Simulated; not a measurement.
The starting structures come from a database of crystals and need not be the phases stable at ambient conditions.

 Where the default PAW files enter, the runs use the earlier of the program's two default sets.

Crystal: N2 (P4_2/mnm, not sure to be the ambient phase, 4 atoms a cell, 22.3 Å³ an atom); both levels run on this one cell.

Complex bands along the normal of (001) by the program (plane waves, PAW, no spin-orbit coupling). r2SCAN gives a gap of 7.65 eV and a slowest mid-gap decay of 1.104 1/Å.

Question: What does PBE give on the same cell, and what does that do to the current through 2 nm?

Answer: Gap 6.98 eV, κ = 1.092 1/Å. The mid-gap transmission through 2 nm changes by exp(2 × 20 × (1.104 − 1.092)) = a factor of 1.6 against r2SCAN.

The program is an electronic-structure code.
